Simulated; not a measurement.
We consider antifluorite Be₂C, described by PBE0 (PAW).

Settings: plane-wave cutoff 500 eV, 8×8×8 k mesh, gaussian smearing 0.02 eV, scalar-relativistic PAW data made under PBE.

Cell (relaxed with r²SCAN):

```xyz
3
Lattice="0.0000 2.1604 2.1604 2.1604 0.0000 2.1604 2.1604 2.1604 0.0000" Properties=species:S:1:pos:R:3 pbc="T T T"
Be     1.0802     1.0802     1.0802
Be     3.2406     3.2406     3.2406
C      0.0000     0.0000     0.0000
```

Problem. Predict the band gap.

Solution. 
* **band gap**: 2.60 eV (on the SCF k mesh)

Note: cell and atoms aren't relaxed at this level (pressure -2.2 GPa).

Computed values are for the static lattice.
